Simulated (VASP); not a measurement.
## BaF2: stress against strain

BaF2 (fluorite, Fm-3m, 19.634 Å³/atom and stress up to 0.01 GPa in the relaxed cell, cube axes along x, y and z) under a strain ε along a cube axis (axis z), the other axes held. PBEsol in VASP (plane waves, PAW), 600 eV, 8×8×8 Γ-centred mesh, Gaussian smearing 0.05 eV; ions are relaxed, or left where forces stay under 0.02 eV/Å, within the symmetry of each cell. Stress is positive for a compressed cell.

Here s stands for strain and y for stress zz.

```
strain (%)  stress zz (GPa)
----------  ---------------
-1.50                  1.45
-1.00                  0.96
-0.50                  0.48
0.00                   0.00
0.50                  -0.47
1.00                  -0.94
1.50                  -1.39
3.00                      ?
```

Fit y of the 7 rows that show it with a straight line. Means: s 0, y 0.013. About the means, the sum of products is -6.6350 and the sum of squares of s is 7.0000; the slope is their ratio. Least squares gives y = 0.013 - 0.9479·s. Residuals (row less fit): 0.015, -0.001, -0.007, -0.013, -0.009, -0.005, 0.019; standard error 0.013 (degrees of freedom: 5). The slope gives the elastic constant C11 = 94.8 ± 0.5 GPa (± standard error of the fit, which holds the terms cut off).

Q: What does the fit predict for y at s = 3.00, and how far is the calculated value from it?

A: y = 0.013 - 0.9479 × 3.0 = -2.831 GPa. The calculation gives -2.74 GPa, 0.091 GPa above the prediction (2.2 % of the range of y in the table). The row lies outside the fitted rows, so this is an extrapolation. From the scatter of the fitted rows alone, a prediction at this place has a standard error of 0.021 GPa, so the miss is 4.3 times that.

A polynomial of degree 2 through the 12 other runs of the series gives -2.73 there, so most of the miss is curvature that the fit leaves out. Rows are the converged runs of the series near zero and its far end, less any whose ions stayed unrelaxed beside relaxed ones; series whose fitted rows scatter by over a few per cent of the range, as at a crossing or softening among them, aren't shown in this form. Most that stay on the fit to the last digits aren't either.
